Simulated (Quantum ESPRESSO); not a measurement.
# A self-consistent single point of Sb (Im-3m, 1 atom in the cell) with Quantum ESPRESSO

Level of theory: LDA (PZ), GBRV 1.5 ultrasoft (LDA) pseudopotentials (plane waves; Quantum ESPRESSO).

Input as run:

```fortran
&control
   calculation = 'scf'
   outdir = './work'
   pseudo_dir = './'
   tprnfor = .true.
   tstress = .true.
/
&system
   ibrav = 0
   celldm(1) = 6.09445965
   nat = 1
   ntyp = 1
   ecutwfc = 40
   ecutrho = 200
   occupations = 'smearing'
   smearing = 'gauss'
   degauss = 0.0073499
/
&electrons
   conv_thr = 1.0e-11
   mixing_beta = 0.3
/
ATOMIC_SPECIES
Sb   121.7600  sb_lda_v1.4.uspp.F.UPF
CELL_PARAMETERS alat
  -0.57735027     0.57735027     0.57735027
   0.57735027    -0.57735027     0.57735027
   0.57735027     0.57735027    -0.57735027
ATOMIC_POSITIONS crystal
Sb    0.00000000    0.00000000    0.00000000
K_POINTS automatic
12 12 12  0 0 0
```

Output, abridged:

```
     Message from routine setup:
     using ibrav=0 with symmetry is DISCOURAGED, use correct ibrav instead
     G-vector sticks info
     --------------------
     sticks:   dense  smooth     PW     G-vecs:    dense   smooth      PW
     Sum         557     451    173                 8391     5979    1433

     bravais-lattice index     =            0
     lattice parameter (alat)  =       6.0945  a.u.
     unit-cell volume          =     174.2544 (a.u.)^3
     number of atoms/cell      =            1
     number of atomic types    =            1
     number of electrons       =        15.00
     number of Kohn-Sham states=           12
     kinetic-energy cutoff     =      40.0000  Ry
     charge density cutoff     =     200.0000  Ry
     scf convergence threshold =      1.0E-11
     mixing beta               =       0.3000
     number of iterations used =            8  plain     mixing
     Exchange-correlation=  SLA  PZ   NOGX NOGC
                           (   1   1   0   0   0   0   0)

     crystal axes: (cart. coord. in units of alat)
               a(1) = (  -0.577350   0.577350   0.577350 )
               a(2) = (   0.577350  -0.577350   0.577350 )
               a(3) = (   0.577350   0.577350  -0.577350 )

     reciprocal axes: (cart. coord. in units 2 pi/alat)
               b(1) = (  0.000000  0.866025  0.866025 )
               b(2) = (  0.866025  0.000000  0.866025 )
               b(3) = (  0.866025  0.866025  0.000000 )

     ./sb_lda_v1.4.uspp.F.UPF
     Pseudo is Ultrasoft + core correction, Zval = 15.0
     Using radial grid of  891 points,  6 beta functions with:
     Q(r) pseudized with  8 coefficients,  rinner =    1.350   1.350   1.350
                                                       1.350   1.350

     atomic species   valence    mass     pseudopotential
     Sb               15.00   121.76000     Sb( 1.00)

     48 Sym. Ops., with inversion, found

   Cartesian axes

     site n.     atom                  positions (alat units)
         1        Sb     tau(   1) = (   0.0000000   0.0000000   0.0000000  )

     number of k points=    72  Gaussian smearing, width (Ry)=  0.0073
                       cart. coord. in units 2pi/alat
        k(    1) = (   0.0000000   0.0000000   0.0000000), wk =   0.0011574
        k(    2) = (   0.0721688   0.0721688   0.0000000), wk =   0.0138889
        k(    3) = (   0.1443376   0.1443376   0.0000000), wk =   0.0138889
   [... 69 lines left out ...]

     Dense  grid:     8391 G-vectors     FFT dimensions: (  27,  27,  27)

     Smooth grid:     5979 G-vectors     FFT dimensions: (  25,  25,  25)

     Initial potential from superposition of free atoms

     starting charge      14.0000, renormalised to      15.0000

     Self-consistent Calculation

     iteration #  1     ecut=    40.00 Ry     beta= 0.30
     Davidson diagonalization with overlap
     ethr =  1.00E-02,  avg # of iterations =  5.2

     total energy              =    -184.57351625 Ry
     estimated scf accuracy    <       0.99580897 Ry

     iteration #  2     ecut=    40.00 Ry     beta= 0.30
     Davidson diagonalization with overlap
     ethr =  6.64E-03,  avg # of iterations =  1.0

     total energy              =    -184.51585819 Ry
     estimated scf accuracy    <       0.19023842 Ry

     iteration #  3     ecut=    40.00 Ry     beta= 0.30
     Davidson diagonalization with overlap
     ethr =  1.27E-03,  avg # of iterations =  2.0

     total energy              =    -184.55474687 Ry
     estimated scf accuracy    <       0.00284810 Ry

   [... 6 blocks of this kind left out ...]

     iteration # 10     ecut=    40.00 Ry     beta= 0.30
     Davidson diagonalization with overlap
     ethr =  1.50E-12,  avg # of iterations =  2.0

     total energy              =    -184.55494098 Ry
     estimated scf accuracy    <          1.2E-11 Ry

     iteration # 11     ecut=    40.00 Ry     beta= 0.30
     Davidson diagonalization with overlap
     ethr =  1.00E-13,  avg # of iterations =  1.5

     End of self-consistent calculation

          k = 0.0000 0.0000 0.0000 (   767 PWs)   bands (ev):

   -16.9919 -16.9919 -16.9919 -16.9084 -16.9084  -1.0824  17.8305  17.8305
    17.8305  23.7135  23.7136  23.7139

          k = 0.0722 0.0722 0.0000 (   726 PWs)   bands (ev):

   -16.9935 -16.9887 -16.9828 -16.9103 -16.9087  -0.9317  16.6961  17.3471
    17.6991  22.3872  22.5688  23.8485

   [... 70 blocks of this kind left out ...]

     the Fermi energy is    12.1508 ev

!    total energy              =    -184.55494098 Ry
     estimated scf accuracy    <          2.4E-12 Ry
     smearing contrib. (-TS)   =      -0.00027526 Ry
     internal energy E=F+TS    =    -184.55466572 Ry

     The total energy is F=E-TS. E is the sum of the following terms:
     one-electron contribution =     -68.59259889 Ry
     hartree contribution      =      43.81551198 Ry
     xc contribution           =     -43.42182638 Ry
     ewald contribution        =    -116.35575242 Ry

     convergence has been achieved in  11 iterations

     Forces acting on atoms (cartesian axes, Ry/au):

     atom    1 type  1   force =     0.00000000    0.00000000    0.00000000

     Total force =     0.000000     Total SCF correction =     0.000000

          total   stress  (Ry/bohr**3)                   (kbar)     P=       -6.35
  -0.00004317  -0.00000000  -0.00000000           -6.35       -0.00       -0.00
  -0.00000000  -0.00004317  -0.00000000           -0.00       -6.35       -0.00
  -0.00000000  -0.00000000  -0.00004317           -0.00       -0.00       -6.35

   JOB DONE.
```

The run converged in 11 iterations.

The starting cell comes from a database of computed structures (which also holds hypothetical and non-ambient phases and stackings), without a prior relaxation at this level. Its lattice was rescaled by up to half a per cent.
